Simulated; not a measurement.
Base system: Ti3AlN in the anti-perovskite structure (space group Pm-3m, No. 221; a = 4.086 Å; a cell from a computed database, its experimental status unchecked).

The other end (x = 1) is Ti₃InN in the anti-perovskite structure (space group Pm-3m, No. 221; a model cell, its experimental status unchecked): 14.29 Å³/atom, gap zero; this end may not be an ambient phase.

Calculations: PBEsol (PAW, spin-orbit coupling left out).

Base values:

- Volume per atom = 13.64 Å³
- Band gap = zero

It is then changed as follows: a fraction x = 0.5 of the Al sites is given to In, ordered in a cell of 10 atoms (starting symmetry P4/mmm) and fully relaxed.

Starting cell:

```xyz
10
Lattice="-4.1181 0.0000 0.0000 0.0000 -4.1181 0.0000 0.0000 0.0000 8.2363" Properties=species:S:1:pos:R:3 pbc="T T T"
Ti    -2.0591     0.0000     2.0591
Ti    -2.0591     0.0000     6.1772
Ti     0.0000    -2.0591     2.0591
Ti     0.0000    -2.0591     6.1772
Ti    -2.0591    -2.0591     0.0000
Ti    -2.0591    -2.0591     4.1181
In     0.0000     0.0000     0.0000
Al     0.0000     0.0000     4.1181
N     -2.0591    -2.0591     2.0591
N     -2.0591    -2.0591     6.1772
```

Q: What does the calculation give for the volume per atom after the change?

A: The volume per atom goes up by 0.31 Å³ to 13.95 Å³.

Q: Predict the new band gap.

A: The band gap is still zero.

Each cell is one ordered arrangement of few atoms, which overstates ordering effects compared with a random alloy. Whether these cells are dynamically stable was not tested. The final runs are not spin-polarised.
